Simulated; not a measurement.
Given:

```yaml
crystal:
  lattice:
    - [-1.52586, 1.52586, 1.52586]
    - [1.52586, -1.52586, 1.52586]
    - [1.52586, 1.52586, -1.52586]
  atoms:
    - { symbol: Mo, position: [0.00000, 0.00000, 0.00000] }
```

No spin polarisation.

Level of theory: PBEsol, scalar-relativistic without spin-orbit coupling. Γ-centred 29×29×29 mesh, Fermi–Dirac width 0.1 eV.

**Question.** Estimate the pressure.

**Answer.** 24.8 GPa.

**Question.** Estimate the space group.

**Answer.** Im-3m (No. 229).

The cells carry an imposed strain or load. No phonon test of stability was made. The final runs are not spin-polarised. The cell was made from Mo in the bcc (W type) structure (space group Im-3m, No. 229) by this change: isotropic strain −2.50 %.
